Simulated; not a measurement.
Element substitutions in Na2S

Take Na2S in the anti-CdI2 type structure (space group P-3m1, No. 164) as the base.

```cif
data_Na2S
_chemical_formula_sum 'S1 Na2'
_space_group_name_H-M_alt 'P-3m1'
_space_group_IT_number 164
_space_group_name_Hall '-P 3 2"'
_cell_length_a 4.33883
_cell_length_b 4.33883
_cell_length_c 4.18101
_cell_angle_alpha 90.000
_cell_angle_beta 90.000
_cell_angle_gamma 120.000
loop_
_atom_site_label
_atom_site_type_symbol
_atom_site_symmetry_multiplicity
_atom_site_Wyckoff_symbol
_atom_site_fract_x
_atom_site_fract_y
_atom_site_fract_z
_atom_site_occupancy
S1 S 1 a 0.00000 0.00000 0.00000 1
Na1 Na 2 d 0.33333 0.66667 0.25069 1
```

Each row replaces one element on all its sites; cell and atoms are relaxed.

Levels (PAW): PBE-D3(BJ) (420 eV, spin-orbit coupling left out); PBEsol-D3(BJ) (420 eV, scalar-relativistic without spin-orbit coupling).

The base cell above is that of PBE-D3(BJ); each level relaxes its own structures.

| case | volume per atom, PBE-D3(BJ) | volume per atom, PBEsol-D3(BJ) |
|---|---|---|
| S → Se | 25.07 Å³ | ___ |
| Na → Cs | 46.41 Å³ | ___ |
| Na → Rb | 37.87 Å³ | 33.63 Å³ |
| S → Te | 29.80 Å³ | 28.16 Å³ |

Question: What belongs in the blanks?

Answer: 
- S → Se, volume per atom, PBEsol-D3(BJ): 23.75 Å³
- Na → Cs, volume per atom, PBEsol-D3(BJ): 40.81 Å³

PBE-D3(BJ) lies above PBEsol-D3(BJ) in every row, by 1.31 Å³ to 5.60 Å³. They put the cases in the same order.

A substituted structure can be a hypothetical phase: it was relaxed in the symmetry of its start and not tested for stability. Na2S in this structure type is a model phase that may not exist. Cs2S kept the space group and the sixfold coordination of S on relaxing, but its cell stretched markedly along c relative to a, more so with PBE-D3(BJ).
